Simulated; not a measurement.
The reference is Al in the fcc (Cu type) structure (space group Fm-3m, No. 225; a = 4.040 Å).

Method: PBE, no spin-orbit coupling.

Before the change:

The magnetic state is not spin-polarised and the largest site moment comes out as 0.00 μB. The lattice parameter a is 4.040 Å.

Now apply this change: full substitution Al → Co, then cell and atoms are relaxed.

Tabulated Pauling electronegativity and covalent radius: Al 1.61, 1.21 Å; Co 1.88, 1.26 Å.

Task: Predict the new magnetic state.

Result: The magnetic state changes from not spin-polarised to ferromagnetic.

Task: What does the calculation give for the largest site moment after the change?

Result: The largest site moment goes from zero to 1.72 μB.

Task: How does this affect the lattice parameter a?

Result: The lattice parameter a decreases by 0.5196 Å to 3.521 Å.

The magnetic state is the one reached from the starting moments; the real material's order can differ, and small cells can't hold many antiferromagnetic ones. No phonon test of stability was made. This is not the structure that Co has at room temperature and ambient pressure.
